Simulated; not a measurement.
Starting structure for CH3 on the 1x1 (100) surface of rock-salt TiC (cut with top plane C + Ti), one in a 2x2 cell, started at the site 'hollow C-C-Ti-Ti'.

Host crystal: rock-salt TiC, a metal or without a clear band gap (PBE).

```yaml
crystal:
  lattice:
    - [6.12783, 0.00000, 0.00000]
    - [0.00000, 6.12783, 0.00000]
    - [0.00000, 0.00000, 25.50000]
  atoms:
    - { symbol: C, position: [0.00000, 0.00000, 0.37102] }
    - { symbol: C, position: [0.00000, 0.50000, 0.37102] }
    - { symbol: C, position: [0.50000, 0.00000, 0.37102] }
    - { symbol: C, position: [0.50000, 0.50000, 0.37102] }
    - { symbol: Ti, position: [0.25000, 0.25000, 0.37574] }
    - { symbol: Ti, position: [0.25000, 0.75000, 0.37574] }
    - { symbol: Ti, position: [0.75000, 0.25000, 0.37574] }
    - { symbol: Ti, position: [0.75000, 0.75000, 0.37574] }
    - { symbol: C, position: [0.25000, 0.25000, 0.45751] }
    - { symbol: C, position: [0.25000, 0.75000, 0.45751] }
    - { symbol: C, position: [0.75000, 0.25000, 0.45751] }
    - { symbol: C, position: [0.75000, 0.75000, 0.45751] }
    - { symbol: Ti, position: [0.00000, 0.00000, 0.45820] }
    - { symbol: Ti, position: [0.00000, 0.50000, 0.45820] }
    - { symbol: Ti, position: [0.50000, 0.00000, 0.45820] }
    - { symbol: Ti, position: [0.50000, 0.50000, 0.45820] }
    - { symbol: C, position: [0.00000, 0.00000, 0.54249] }
    - { symbol: C, position: [0.00000, 0.50000, 0.54249] }
    - { symbol: C, position: [0.50000, 0.00000, 0.54249] }
    - { symbol: C, position: [0.50000, 0.50000, 0.54249] }
    - { symbol: Ti, position: [0.25000, 0.25000, 0.54180] }
    - { symbol: Ti, position: [0.25000, 0.75000, 0.54180] }
    - { symbol: Ti, position: [0.75000, 0.25000, 0.54180] }
    - { symbol: Ti, position: [0.75000, 0.75000, 0.54180] }
    - { symbol: C, position: [0.25000, 0.25000, 0.62898] }
    - { symbol: C, position: [0.25000, 0.75000, 0.62898] }
    - { symbol: C, position: [0.75000, 0.25000, 0.62898] }
    - { symbol: C, position: [0.75000, 0.75000, 0.62898] }
    - { symbol: Ti, position: [0.00000, 0.00000, 0.62426] }
    - { symbol: Ti, position: [0.00000, 0.50000, 0.62426] }
    - { symbol: Ti, position: [0.50000, 0.00000, 0.62426] }
    - { symbol: Ti, position: [0.50000, 0.50000, 0.62426] }
    - { symbol: C, position: [0.50000, 0.25000, 0.69643] }
    - { symbol: H, position: [0.66809, 0.25000, 0.71094] }
    - { symbol: H, position: [0.41596, 0.39557, 0.71094] }
    - { symbol: H, position: [0.41596, 0.10443, 0.71094] }
```

The numbers are results of PBE (plane waves to 420 eV, PAW), not measurements.

Slab: 36 atoms, 6.6 Å thick at the start under the adsorbate (thin: gaps and levels are the slab's own); k 5x5x1, smearing 0.1 eV, dipole-corrected; 16 atoms held, the rest relaxed; start symmetry kept, larger cells not searched; no spin, no spin-orbit, no U, no dispersion correction. Held atoms (counted from 1): 1, 2, 3, 4, 5, 6, 7, 8, 9, 10, 11, 12, 13, 14, 15, 16.

Task: Which atoms move most when this structure relaxes, how far, and what energy is gained?

Result: the energy falls by 1.82 eV. At the end it is bonded to C + 2 Ti. In PBE it is, or lies within 0.03 eV of, the lowest of the starts that converged. Moves over a fifth of the largest (Å, atoms counted from 1):

| atom | Δx | Δy | Δz |
|---|---|---|---|
| C33 | 1.08 | 0.00 | -0.14 |
| H35 | 0.97 | -0.01 | -0.18 |
| H36 | 0.97 | 0.01 | -0.18 |
| H34 | 0.90 | 0.00 | 0.20 |

Path of the relaxation:

```json
[
 {"step": "1", "E − E_final (eV)": "1.817", "largest force component (eV/Å)": "1.201"},
 {"step": "3", "E − E_final (eV)": "1.479", "largest force component (eV/Å)": "0.441"},
 {"step": "4", "E − E_final (eV)": "1.355", "largest force component (eV/Å)": "0.890"},
 {"step": "6", "E − E_final (eV)": "0.720", "largest force component (eV/Å)": "2.169"},
 {"step": "7", "E − E_final (eV)": "0.335", "largest force component (eV/Å)": "2.073"},
 {"step": "9", "E − E_final (eV)": "0.020", "largest force component (eV/Å)": "0.521"},
 {"step": "10", "E − E_final (eV)": "0.002", "largest force component (eV/Å)": "0.123"},
 {"step": "12", "E − E_final (eV)": "0.000", "largest force component (eV/Å)": "0.005"}
]
```
